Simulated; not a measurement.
**Step by step: formation energy of TaRu (CsCl type, Pm-3m) from the elements**

Subject: the formation energy of TaRu (CsCl type, Pm-3m) from the elements. Reaction: Ru (hcp) + Ta (bcc) → TaRu (CsCl type). A negative value means that the right-hand side lies lower. The value is per atom of the solid.

TaRu (CsCl type, Pm-3m), 2 atoms in the cell; this is a cell whose start was taken from, or built on, an entry of a structure database, and that this text hasn't matched to a measured one; spin state with PBE: run without spin. Conventional cell: a = 3.175 Å, b = 3.175 Å, c = 3.175 Å, α = 90.00°, β = 90.00°, γ = 90.00°.

Setting: static, neutral cells (PAW) whose structures rest at the PBE level. The program runs with its PAW set soft_1. Other levels take these structures. The lattices are those relaxed with PBE, so at other levels the solids can be strained, which adds to the spread. A dispersion term (D3(BJ), or D4 for r2SCAN) was computed beside these levels and is taken off wherever the name lacks it. The runs are scalar-relativistic, without spin-orbit coupling.

Total energies of the cells in eV, at zero smearing width. They compare only within one column; the weights balance every element.

| cell | atoms | weight | PBE | LDA |
|---|---|---|---|---|
| TaRu (CsCl type) | 2 | +2 | -15812.52097 | -15442.11491 |
| Ru (hcp) | 2 | −1 | -11757.46714 | -11516.58954 |
| Ta (bcc) | 1 | −2 | -9933.23296 | -9683.31924 |

PBE: 2 × (-15812.52097) − (-11757.46714) − 2 × (-9933.23296) = -1.109 eV; dividing by 4 atoms gives -0.28 eV/atom.

LDA: 2 × (-15442.11491) − (-11516.58954) − 2 × (-9683.31924) = -1.002 eV; dividing by 4 atoms gives -0.25 eV/atom.

What follows from the PBE value: A formula unit of TaRu has 2 atoms, so it forms with -0.2772 × 2 = -0.554 eV, or -53.5 kJ/mol at 96.485 kJ/mol per eV.
